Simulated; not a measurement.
The parent structure is Al$_{2}$Cu (space group I4/mcm, No. 140; a = 6.006 Å, c = 4.791 Å).

Structures relaxed with the program, r2SCAN, PAW, cutoff 500 eV, spin-orbit coupling left out, earlier PAW set.

Base:

Simulated powder pattern, Cu Kα1, λ = 1.54056 Å (kinematic, ideal powder, no thermal factors, no anomalous dispersion; the 8 strongest lines at most, above 2 %, up to 2θ = 90°):

```json
[
 {"2θ (°)": "20.90", "I/Imax (%)": "100", "hkl": "(110)"},
 {"2θ (°)": "29.72", "I/Imax (%)": "33", "hkl": "(200)"},
 {"2θ (°)": "38.39", "I/Imax (%)": "50", "hkl": "(211)"},
 {"2θ (°)": "42.54", "I/Imax (%)": "34", "hkl": "(220)"},
 {"2θ (°)": "43.33", "I/Imax (%)": "75", "hkl": "(112)"},
 {"2θ (°)": "47.85", "I/Imax (%)": "74", "hkl": "(310)"},
 {"2θ (°)": "48.58", "I/Imax (%)": "62", "hkl": "(202)"},
 {"2θ (°)": "78.40", "I/Imax (%)": "24", "hkl": "(332)"}
]
```

One thing is altered: every lattice vector is stretched by 4.31 %; the atoms relax in the strained cell.

How do the reflections move or split?


Simulated powder pattern, Cu Kα1, λ = 1.54056 Å (kinematic, ideal powder, no thermal factors, no anomalous dispersion; the 8 strongest lines at most, above 2 %, up to 2θ = 90°):

| 2θ (°) | d (Å) | I/Imax (%) | hkl |
|---|---|---|---|
| 20.03 | 4.430 | 100 | (110) |
| 28.47 | 3.133 | 31 | (200) |
| 36.74 | 2.444 | 51 | (211) |
| 40.70 | 2.215 | 35 | (220) |
| 41.46 | 2.176 | 76 | (112) |
| 45.76 | 1.981 | 75 | (310) |
| 46.45 | 1.953 | 64 | (202) |
| 74.59 | 1.271 | 25 | (332) |

The indices refer to the base's conventional cell; one index is shown for lines that coincide.

No phonon test of stability was made. The final runs are not spin-polarised.
